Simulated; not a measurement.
```
CELL_PARAMETERS angstrom
     20.00000     0.00000     0.00000
      0.00000    20.00000     0.00000
      0.00000     0.00000     4.24835
ATOMIC_POSITIONS crystal
  Ta 0.29295 0.29295 0.00000
  N  0.28493 0.28493 0.50000
  N  0.26091 0.39292 0.00000
  Ta 0.28361 0.39621 0.50000
  Ta 0.28101 0.50000 0.00000
  N  0.25555 0.50000 0.50000
  N  0.26091 0.60708 0.00000
  Ta 0.28361 0.60379 0.50000
  Ta 0.29295 0.70705 0.00000
  N  0.28493 0.71507 0.50000
  N  0.39292 0.26091 0.00000
  Ta 0.39621 0.28361 0.50000
  Ta 0.38821 0.38821 0.00000
  N  0.39081 0.39081 0.50000
  N  0.38842 0.50000 0.00000
  Ta 0.38045 0.50000 0.50000
  Ta 0.38821 0.61179 0.00000
  N  0.39081 0.60919 0.50000
  N  0.39292 0.73909 0.00000
  Ta 0.39621 0.71639 0.50000
  Ta 0.50000 0.28101 0.00000
  N  0.50000 0.25555 0.50000
  N  0.50000 0.38842 0.00000
  Ta 0.50000 0.38045 0.50000
  Ta 0.50000 0.50000 0.00000
  N  0.50000 0.50000 0.50000
  N  0.50000 0.61158 0.00000
  Ta 0.50000 0.61955 0.50000
  Ta 0.50000 0.71899 0.00000
  N  0.50000 0.74445 0.50000
  N  0.60708 0.26091 0.00000
  Ta 0.60379 0.28361 0.50000
  Ta 0.61179 0.38821 0.00000
  N  0.60919 0.39081 0.50000
  N  0.61158 0.50000 0.00000
  Ta 0.61955 0.50000 0.50000
  Ta 0.61179 0.61179 0.00000
  N  0.60919 0.60919 0.50000
  N  0.60708 0.73909 0.00000
  Ta 0.60379 0.71639 0.50000
  Ta 0.70705 0.29295 0.00000
  N  0.71507 0.28493 0.50000
  N  0.73909 0.39292 0.00000
  Ta 0.71639 0.39621 0.50000
  Ta 0.71899 0.50000 0.00000
  N  0.74445 0.50000 0.50000
  N  0.73909 0.60708 0.00000
  Ta 0.71639 0.60379 0.50000
  Ta 0.70705 0.70705 0.00000
  N  0.71507 0.71507 0.50000
```

Computed with PBE (plane waves to 420 eV, PAW). Mesh 1×1×14. No spin polarisation, so a magnetic state wasn't tested. Isolated but for its images some 11 Å away. A model structure. Only distortions within the start's symmetry and period were free. Values not marked SOC lack spin–orbit coupling. Buckling under compression is shut out by symmetry and the short period.

Say what this body is, and give its properties.

Bare TaN wire along [100], square section, 50 atoms a period. An idealised model, cut from the bulk lattice.
```
Quantity                                                                                                              Result
--------------------------------------------------------------------  ------------------------------------------------------
largest distance between nuclei across the axis                                                                      12.17 Å
energy over the bulk TaN                                                                                       +241 meV/atom
PBE gap                                                                                                 none (under 0.01 eV)
crossings of the Fermi level between Γ and the zone edge (49 points)  18, each for both spins (ideal conductance 18 × 2e²/h)
work function (PBE)                                                                                                  3.43 eV
axial stiffness dF/dε                                                                                                 827 nN
```
